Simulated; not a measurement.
**A computed series for Ir: response to strain**

The parent structure is Ir in the fcc (Cu type) structure (space group Fm-3m, No. 225; a = 3.872 Å; relaxed with 0.1 eV smearing). Axes: x, y, z lie along the cube axes.

Strains are applied to the cell and any free atomic positions relax; under biaxial strain the out-of-plane vector relaxes too.

The values are results of PBE (PAW; 420 eV plane waves; no spin-orbit coupling), not measurements.

Candidates:
(a) biaxial strain +2.00 %, plane normal [001], relaxed out of plane
(b) biaxial strain −1.00 %, plane normal [001], relaxed out of plane
(c) biaxial strain +2.50 %, plane normal [001], relaxed out of plane

Problem. Order them by out-of-plane strain, highest first.

Solution. (b) biaxial strain −1.00 %, plane normal [001], relaxed out of plane (+0.80 %), (a) biaxial strain +2.00 %, plane normal [001], relaxed out of plane (-1.55 %), (c) biaxial strain +2.50 %, plane normal [001], relaxed out of plane (-1.93 %)

Stability against distortions was not tested. The final runs are not spin-polarised.
